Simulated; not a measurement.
## PtS2 (1×1) on HfS2 (1×1), started at antiparallel, no shift (HfS2 octahedral (1T); PtS2 octahedral (1T); facing S atop S, which symmetry holds and which is mostly a maximum against sliding; layers strained to one cell)

Levels used, each named beside its values: PBE+D3(BJ) (plane waves to 420 eV, PAW); PBE+D3(BJ) with spin-orbit coupling (plane waves to 420 eV, PAW); HSE06 (plane waves to 420 eV, PAW). Geometries and values that name no level are of the first. Values not marked SOC have no spin–orbit coupling; PBE gaps are too small against experiment. Its k-point mesh 9×9×1, Fermi–Dirac width 0.01 eV. HSE06 ran on meshes of its own (9×9×1); its edges and gaps are taken over the mesh and over extra points off it, mostly where PBE has its edges. A dipole correction is on.

* **gap between facing atomic planes**: 3.44 Å
* **step of the vacuum level across the stack (top less bottom)**: -0.15 eV
* **in-plane strain of PtS2 against the same sheet relaxed alone**: +2.2 %
* **interaction energy of the frozen layers**: -16.5 meV/Å²
* **interaction energy without the D3 term at this geometry**: +3.1 meV/Å²
* **PBE gap over the mesh and listed points off it**: 1.18 eV, indirect (lowest direct gap 1.58 eV)
* **valence and conduction edges under the vacuum level of the lower face**: 6.33 and 5.15 eV
* **HSE06 gap at the same geometry**: 1.95 eV
* **PBE+SOC gap at the same geometry**: 1.13 eV
* **valence and conduction offsets, upper less lower, from the shift of the potential inside the sheets**: -0.14 and +0.35 eV
* **pair of offsets from the separate layers' vacuum levels**: 0.00 and +0.48 eV
* **alignment**: type I (straddling)

```xyz
6
Lattice="3.6177 0.0000 0.0000 -1.8089 3.1330 0.0000 0.0000 0.0000 26.4600" Properties=species:S:1:pos:R:3 pbc="T T T"
S      1.8089     1.0443     8.8422
Hf     0.0000     0.0000    10.2983
S      0.0000     2.0887    11.7496
S      0.0000     2.0887    15.1871
Pt     0.0000     0.0000    16.3816
S      1.8089     1.0443    17.5812
```
